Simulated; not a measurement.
**A thin film cut from beta tin along (001), 1x1 cell, outermost plane spacing 0.81 Å in the ideal cut**

Computed with PBE (plane waves to 420 eV, PAW).

Model: 13-atom slab, 9.7 Å thick at the start (thin: gaps and levels are the slab's own), 7x7x1 mesh, Fermi-Dirac 0.1 eV, dipole correction, all atoms relaxed; in-plane positions held by symmetry, the two faces free to differ; no spin, no spin-orbit, no U.

Atoms move by up to 1.09 Å, more than the plane spacing, and the film rebuilds right through its middle. The values below belong to this rebuilt film, not to a beta tin surface with bulk-like layers beneath.

- work function of the top face: 4.21 eV
- energy released by relaxation: 0.47 eV
- cost: around 24 core-minutes (rough)
